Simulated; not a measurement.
```yaml
crystal:
  lattice:
    - [4.20770, 0.00000, 0.00000]
    - [0.00000, 6.90156, 0.00000]
    - [0.00000, 0.00000, 28.33554]
  atoms:
    - { symbol: Ga, position: [0.00000, 0.99310, 0.99812] }
    - { symbol: As, position: [0.00000, 0.36224, 0.00258] }
    - { symbol: Ga, position: [0.50000, 0.49084, 0.04121] }
    - { symbol: As, position: [0.50000, 0.86277, 0.03718] }
    - { symbol: Ga, position: [0.50000, 0.99073, 0.11975] }
    - { symbol: As, position: [0.50000, 0.36297, 0.12333] }
    - { symbol: Ga, position: [0.00000, 0.49091, 0.16240] }
    - { symbol: As, position: [0.00000, 0.86302, 0.15908] }
    - { symbol: Ga, position: [0.00000, 0.99091, 0.24141] }
    - { symbol: As, position: [0.00000, 0.36302, 0.24473] }
    - { symbol: Ga, position: [0.50000, 0.49073, 0.28407] }
    - { symbol: As, position: [0.50000, 0.86297, 0.28048] }
    - { symbol: Ga, position: [0.50000, 0.99084, 0.36260] }
    - { symbol: As, position: [0.50000, 0.36277, 0.36663] }
    - { symbol: Ga, position: [0.00000, 0.49310, 0.40569] }
    - { symbol: As, position: [0.00000, 0.86224, 0.40124] }
    - { symbol: In, position: [0.00000, 0.00971, 0.48839] }
    - { symbol: P, position: [0.00000, 0.38637, 0.48603] }
    - { symbol: In, position: [0.50000, 0.51168, 0.52930] }
    - { symbol: P, position: [0.50000, 0.88658, 0.53148] }
    - { symbol: In, position: [0.50000, 0.01189, 0.61701] }
    - { symbol: P, position: [0.50000, 0.38677, 0.61523] }
    - { symbol: In, position: [0.00000, 0.51176, 0.65827] }
    - { symbol: P, position: [0.00000, 0.88665, 0.65982] }
    - { symbol: In, position: [0.00000, 0.01176, 0.74554] }
    - { symbol: P, position: [0.00000, 0.38665, 0.74399] }
    - { symbol: In, position: [0.50000, 0.51189, 0.78680] }
    - { symbol: P, position: [0.50000, 0.88677, 0.78858] }
    - { symbol: In, position: [0.50000, 0.01168, 0.87451] }
    - { symbol: P, position: [0.50000, 0.38658, 0.87234] }
    - { symbol: In, position: [0.00000, 0.50971, 0.91542] }
    - { symbol: P, position: [0.00000, 0.88637, 0.91778] }
```

Values marked by level come from PBE (plane waves to 420 eV, PAW); HSE06 (plane waves to 420 eV, PAW); HSE06 with spin-orbit coupling (plane waves to 420 eV, PAW). Geometries and values that name no level are of the first. Values not marked SOC have no spin–orbit coupling; PBE gaps are too small against experiment. Its k-point mesh 7×5×1, Fermi–Dirac width 0.01 eV. HSE06 ran on meshes of its own (4×3×1, 5×3×3, 4×3×3); its edges and gaps are taken over the mesh and over extra points off it, mostly where PBE has its edges.

Task: This cell holds two materials in layers. Name them, and give its gap and band alignment.

Result: A (10-10) superlattice of 4 layers of GaAs and 4 of InP (both in the wurtzite type), in-plane lattice that of InP; the cell holds Ga8As8In8P8 (GaAs and InP held in this type, which need not be the stable form). Offsets are the edge of InP less that of GaAs.
The strain of bulk GaAs held on this lattice, in plane and along the normal is +3.89 and +3.41 %, then -1.74 % and the PBE gap of the superlattice over the mesh and listed points off it is under 0.05 eV. The HSE06 gap of the superlattice over the mesh and listed points off it is 0.76 eV and the HSE06+SOC gap of the superlattice over the mesh and listed points off it is 0.71 eV. The valence offset with the HSE06 line-up is -0.47 eV, the conduction offset with the HSE06 line-up comes out as +0.46 eV and the valence offset (HSE06+SOC) comes out as -0.49 eV. The conduction offset (HSE06+SOC) is +0.46 eV. The alignment (HSE06+SOC) is type I (straddling).
